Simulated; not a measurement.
**Response to strain in FeSb2**

The parent structure is FeSb2 (space group Pnnm, No. 58; a = 5.773 Å, b = 6.429 Å, c = 3.119 Å; non-magnetic). Axes: x, y, z lie along a, b, c of the conventional cell.

Strains are applied to the cell and any free atomic positions relax; under biaxial strain the out-of-plane vector relaxes too.

Calculations: PBEsol/PAW, without spin-orbit coupling.

Notes on the quantities. pressure: mean of the normal stresses, compression positive; energy relative to the base: free energy F.

```tsv
case	pressure	energy relative to the base	volume per atom
base	0.0 GPa	0 meV/atom	19.29 Å³
biaxial strain −0.53 %, plane normal [001], relaxed out of plane	(withheld)	–	19.15 Å³
uniaxial strain ε_yy = −5.73 %	9.1 GPa	+60 meV/atom	18.19 Å³
uniaxial strain ε_yy = −0.55 %	0.7 GPa	+0.5 meV/atom	19.19 Å³
uniaxial strain ε_zz = −5.70 %	(withheld)	(withheld)	18.19 Å³
```

**Question.** Fill in the withheld entries from the trend.

**Answer.** 
- biaxial strain −0.53 %, plane normal [001], relaxed out of plane, pressure: 1.1 GPa
- uniaxial strain ε_zz = −5.70 %, pressure: 7.4 GPa
- uniaxial strain ε_zz = −5.70 %, energy relative to the base: +48 meV/atom

Whether these cells are dynamically stable was not tested. Seeded moments were not kept for the base. All final runs are without spin polarisation.
